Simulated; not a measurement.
We look at the energy of the reaction as written. Reaction: cell B + 4 CH4 (gas) → cell A + 2 H2 (gas). Negative: the products are lower in energy.

Cell A: a slab of composition C4H12Si16 built on Si (diamond, Fd-3m) (100), with 12 atoms on that crystal's sites, 32 atoms, rectangular cell of 3.87 × 7.74 Å (29.9 Å²), symmetry P2/m, 14.3 Å thick under 16 Å of vacuum, in-plane vectors held at the crystal's; planes from bottom to top: C2H6 | Si2 × 8 | C2H6; foreign atoms: two times CH3 bound through C to 1 Si at 1.92 Å; two times CH3 bound through C to 1 Si at 1.91 Å; spin state with PBE: run without spin, k-point mesh 6×3×1.
```
CELL_PARAMETERS angstrom
      3.86787     0.00000     0.00000
      0.00000     7.73573     0.00000
      0.00000     0.00000    30.10014
ATOMIC_POSITIONS crystal
  Si 0.00000 0.08992 0.65304
  Si 0.00000 0.40338 0.65457
  Si 0.50000 0.01514 0.61155
  Si 0.50000 0.48569 0.61446
  Si 0.50000 0.25615 0.56318
  Si 0.50000 0.74601 0.57232
  Si 0.00000 0.25626 0.51919
  Si 0.00000 0.74369 0.52590
  Si 0.00000 0.50631 0.47410
  Si 0.00000 0.99374 0.48081
  Si 0.50000 0.50399 0.42768
  Si 0.50000 0.99385 0.43682
  Si 0.50000 0.76431 0.38554
  Si 0.50000 0.23486 0.38845
  Si 0.00000 0.84662 0.34543
  Si 0.00000 0.16008 0.34696
  C  0.00000 0.00201 0.71274
  H  0.00000 0.10814 0.73697
  H  0.77112 0.92227 0.71907
  H  0.22888 0.92227 0.71907
  C  0.00000 0.48149 0.71474
  H  0.00000 0.62321 0.71624
  H  0.77079 0.43477 0.73255
  H  0.22921 0.43477 0.73255
  C  0.00000 0.76851 0.28526
  H  0.00000 0.62679 0.28376
  H  0.77079 0.81523 0.26745
  H  0.22921 0.81523 0.26745
  C  0.00000 0.24799 0.28726
  H  0.00000 0.14186 0.26303
  H  0.77112 0.32773 0.28093
  H  0.22888 0.32773 0.28093
```

Cell B: a slab of composition Si16 built on Si (diamond, Fd-3m) (100), with 13 atoms on that crystal's sites, 16 atoms, rectangular cell of 3.87 × 7.74 Å (29.9 Å²), symmetry Pm, 9.6 Å thick under 16 Å of vacuum, in-plane vectors held at the crystal's; planes from bottom to top: Si × 2 | Si2 × 6 | Si × 2; spin state with PBE: run without spin, k-point mesh 6×3×1.
```
Si
1.0
    3.86787     0.00000     0.00000
    0.00000     7.73573     0.00000
    0.00000     0.00000    25.84233
Si
16
Direct
  0.00000   0.07112   0.68325
  0.00000   0.35564   0.65798
  0.50000   0.02337   0.63130
  0.50000   0.49943   0.63369
  0.50000   0.26019   0.57349
  0.50000   0.75808   0.58383
  0.00000   0.26885   0.52244
  0.00000   0.75348   0.53030
  0.00000   0.51770   0.46970
  0.00000   0.00499   0.47824
  0.50000   0.52012   0.41596
  0.50000   0.99822   0.42690
  0.50000   0.77574   0.36473
  0.50000   0.25020   0.37092
  0.00000   0.83176   0.31366
  0.00000   0.11111   0.34359
```

Reference: an isolated H2 molecule (singlet) in a box of 11 × 11 × 13 Å.

Reference: an isolated CH4 molecule (singlet) in a box of 12 × 12 × 13 Å.

Plane-wave PAW calculations with the program, its default PAW set, cutoff 420 eV, 500 eV for r2SCAN. The structures are at rest with PBE, within the held lattices; other levels are single points on them. HSE06 runs on coarser k-point meshes, mended by the PBE difference between the two meshes. Neutral cells; Fermi-Dirac smearing of at most 0.05 eV in the solids, energies taken to zero width. The lattices are those relaxed with PBE or held as stated, so at other levels the solids can be strained, which adds to the spread. Larger cells are relaxed from a start prepared with the learned potential CHGNet, on a coarser mesh till forces fall under 0.03 eV/Å, which some starts already meet. A dispersion term (D3(BJ), or D4 for r2SCAN) was computed beside these levels and is taken off wherever the name lacks it. No zero-point or thermal terms. The structures are the rest points that the relaxations reached, not proven lowest. No correction for cell size. Cell A has symmetry P2/m and got no random move, so less symmetric positions, which may lie lower, weren't tried. Cell B has symmetry Pm and got no random move, so less symmetric positions, which may lie lower, weren't tried.

Q: Predict the value from HSE06.

A: -2.61 eV, for cell B + 4 CH4 (gas) → cell A + 2 H2 (gas).

Q: How does the value move with the functional?

A: 
```tsv
Level	value (eV)	less HSE06
PBE	-2.10	0.51
r2SCAN	-2.80	-0.19
```

The levels span 0.70 eV, from r2SCAN (-2.80) to PBE (-2.10).
